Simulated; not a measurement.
Consider FeS₂ (space group Pa-3, No. 205; non-magnetic).

```yaml
crystal:
  lattice:
    - [5.40354, 0.00000, 0.00000]
    - [0.00000, 5.40354, 0.00000]
    - [0.00000, 0.00000, 5.40354]
  atoms:
    - { symbol: Fe, position: [0.00000, 0.00000, 0.00000] }
    - { symbol: Fe, position: [0.50000, 0.50000, 0.00000] }
    - { symbol: Fe, position: [0.00000, 0.50000, 0.50000] }
    - { symbol: Fe, position: [0.50000, 0.00000, 0.50000] }
    - { symbol: S, position: [0.38261, 0.38261, 0.38261] }
    - { symbol: S, position: [0.88261, 0.11739, 0.61739] }
    - { symbol: S, position: [0.61739, 0.88261, 0.11739] }
    - { symbol: S, position: [0.11739, 0.61739, 0.88261] }
    - { symbol: S, position: [0.61739, 0.61739, 0.61739] }
    - { symbol: S, position: [0.11739, 0.88261, 0.38261] }
    - { symbol: S, position: [0.38261, 0.11739, 0.88261] }
    - { symbol: S, position: [0.88261, 0.38261, 0.11739] }
```

Cartesian axes are those of the cell as printed.

Calculations: Kohn–Sham DFT with the PBE functional, run with PAW and 420 eV plane waves, no SOC, earlier PAW set.

One thing is altered: an isotropic linear strain of −1.23 %; the atoms relax in the strained cell.

**Question.** Predict the stress tensor and what it implies for the stiffness.

**Answer.** Stress of the strained cell less that of the base (GPa, compression positive):
```
   6.36    0.00    0.00
   0.00    6.36    0.00
   0.00    0.00    6.36
```

Then B = −ΔP/(ΔV/V₀) with ΔV/V₀ = -0.0364 gives secant stiffness values (nonlinear terms included at this strain): B ≈ 175 GPa.

As a check, the harmonic strain energy −½ V₀ Δσ:ε is 9.6 meV/atom; the computed energy rise is 9.2 meV/atom.

Stability against distortions was not tested. Seeded moments were not kept for the base. All final runs are without spin polarisation.
